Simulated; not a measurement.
Start from AlSb in the zinc blende structure (space group F-43m, No. 216; a = 6.1570 Å).

Now apply this change: hydrostatic tension (pressure −2 GPa).

Levels (PAW): PBEsol (420 eV, no spin-orbit coupling); r2SCAN (500 eV, no spin-orbit coupling); HSE06 (420 eV, no spin-orbit coupling).

One geometry, relaxed with PBEsol, under each level:

Notes on the quantities. hole mass: degenerate bands, along [100]. HSE06 band gap: from levels on a 6×6×6 k-mesh with Γ, L and X, which can miss a slightly lower conduction minimum between Γ and X, such as r2SCAN's.

```csv
level,band gap,lowest conduction level above the VBM at special points,electron mass,hole mass,pressure
PBEsol,1.16 eV,Γ 1.16 eV; L 1.16 eV; X 1.22 eV; U 1.66 eV,0.072 mₑ (at Γ),"0.071, 0.37, 0.37 mₑ (at Γ)",-2.01 GPa
r2SCAN,1.54 eV,Γ 1.77 eV; L 1.59 eV; X 1.57 eV; U 2.02 eV,"1.0 mₑ along k, 0.22 mₑ across (off the special points)","0.096, 0.36, 0.36 mₑ (at Γ)",-1.62 GPa
HSE06,___,___,–,–,–
```

### Question
Give the withheld HSE06 results.

### Answer

- HSE06, band gap: 1.84 eV
- HSE06, lowest conduction level above the VBM at special points: Γ 1.97 eV; L 1.84 eV; X 1.85 eV

Single points use the geometry relaxed with PBEsol. Their cutoffs differ, which shifts pressures a little. With Sb present, leaving out spin-orbit coupling can change the band edges. Load acts through the strain it causes; cell and atoms are relaxed under it. Masses are band curvatures over ±0.01 Å⁻¹ around the edge. Along k means along the line from Γ to the band edge. No phonon test of stability was made.
